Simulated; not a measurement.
Adsorption energy and surface dipole of F on the (100) surface of silicon (p(2x2) alternately buckled dimers; a constructed slab, bottom: monofluoride dimers), one in a cell of 60 Å², started at the site 'over Si at depth 1.5 Å #2', worked from the runs' numbers; total energies count from the potentials' own zero.

Computed with RPBE, at the PBE geometry (plane waves to 420 eV, PAW).

Set-up: 37 atoms, 11.1 Å thick at the start with caps and adatoms under the adsorbate (thin: gaps and levels are the slab's own); mesh 3x3x1; 0.01 eV smearing; dipole correction on; single point; no symmetry held, on the structure that PBE left; spin-polarised, ending with about 0.3 μB a cell, a value that depends on the mesh; orders that need a larger cell were not tried, no spin-orbit, no U, no dispersion correction. The slab shows no gap over 0.04 eV on its mesh. At the end it is bonded to Si. In PBE it is, or lies within 0.03 eV of, the lowest of the starts that converged; the order may differ at this level.

```csv
quantity,value
slab with the adsorbate,-24496.726 eV
"clean slab, same cell and mesh",-23684.740 eV
"reference, ½ F2(g)",-807.793 eV
area of the cell,59.84 Å²
change of the step from the bottom to the top vacuum level,0.280 eV
```

Task: What is the adsorption energy against this reference?

Result: E(slab + adsorbate) − E(slab) − E(reference) = -4.19 eV, so in this state the adsorbate is more stable than in the reference, at a coverage of 1.67 a nm².

Task: What dipole does adsorption add to the slab along the outward normal (Helmholtz relation, ε₀ = 0.005526 e/(V·Å))?

Result: p = −ε₀·A·ΔV = -0.093 e·Å = -0.44 D; its negative end points to the vacuum, which raises the vacuum level.
